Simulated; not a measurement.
Bader charge (e) of the atoms of the slab's upper half, from the top down, for a constructed model of the (110) surface of bcc V, a pseudomorphic layer of Os in the host's stacking (bottom of the slab: a bare face, its two planes held).

These are PBE (plane waves to 420 eV, PAW) values and carry that method's errors.

Set-up: 7 atoms, 13.3 Å thick at the start; mesh 15x15x1; 0.1 eV smearing; dipole correction on; 2 atoms held, the rest relaxed; start symmetry kept, larger cells not searched; no spin, no spin-orbit, no U. It is one candidate, not shown to be the stable structure of the face.

Q: The atoms and their depths (Å) are Os7 0.00, V6 2.02, V5 4.14, V4 6.25. Give the Bader charge (e) of each.

A: Os7 -0.47, V6 0.43, V5 0.04, V4 0.00.
